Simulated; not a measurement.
What biaxial strain +1.25 %, plane normal [111], relaxed out of plane does to TiC

Take TiC in the rock salt structure (space group Fm-3m, No. 225; a = 4.333 Å; relaxed with 0.1 eV smearing) as the base. Axes: x, y, z lie along the cube axes.

One thing is altered: biaxial strain +1.25 %, plane normal [111], relaxed out of plane (Cartesian); in-plane vectors clamped, the third vector and the atoms free.

The values are results of PBE, PAW, 420 eV (no spin-orbit coupling), not measurements. Settings: 23×23×23 k-points, 0.1 eV Fermi–Dirac smearing.

```tsv
quantity	base	changed	shift
volume per atom	10.17 Å³	10.35 Å³	+0.18 Å³
space group	Fm-3m (No. 225)	R-3m (No. 166)	–
energy relative to the base (free energy F)	0 meV/atom	+5.2 meV/atom	+5.2 meV/atom
pressure (mean of the normal stresses, compression positive)	0.0 GPa	-4.3 GPa	-4.3 GPa
band gap	zero	zero	–
out-of-plane strain	–	-0.72 %	–
ratio −ε⊥/ε∥	–	0.58	–
mean in-plane stress (compression positive)	–	-6.4 GPa	–
```

Stability against distortions was not tested. The final runs are not spin-polarised.
